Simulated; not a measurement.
Base system: TlBiS$_{2}$ (space group R-3m, No. 166; a = 4.157 Å, c = 22.334 Å (hexagonal axes)). Axes: x lies along a and z along c of the hexagonal cell.

Method: PBE, PAW, 420 eV (no spin-orbit coupling).

Strains are applied to the cell and any free atomic positions relax; under biaxial strain the out-of-plane vector relaxes too.

One change was made to it. Results:

The pressure (mean of the normal stresses, compression positive) goes from zero to 0.60 GPa; the hole mass becomes 0.24 mₑ (at Γ) (base: 0.25 mₑ along c, 0.23 mₑ across (at Γ)).

Problem. Which change produced these results?
A. biaxial strain −3.00 %, plane normal [001], relaxed out of plane
B. biaxial strain −0.60 %, plane normal [001], relaxed out of plane
C. biaxial strain −2.40 %, plane normal [001], relaxed out of plane
D. biaxial strain −1.20 %, plane normal [001], relaxed out of plane

Solution. D, biaxial strain −1.20 %, plane normal [001], relaxed out of plane. For comparison, the pressure in the other runs: biaxial strain −2.40 %, plane normal [001], relaxed out of plane gives 1.24 GPa; biaxial strain −0.60 %, plane normal [001], relaxed out of plane gives 0.30 GPa; biaxial strain −3.00 %, plane normal [001], relaxed out of plane gives 1.57 GPa.

Spin-orbit coupling, missing from the scalar runs, can matter with Bi and Tl. The levels and masses belong to the bands next to the band gap. Masses are band curvatures over ±0.01 Å⁻¹ around the edge. No phonon test of stability was made.
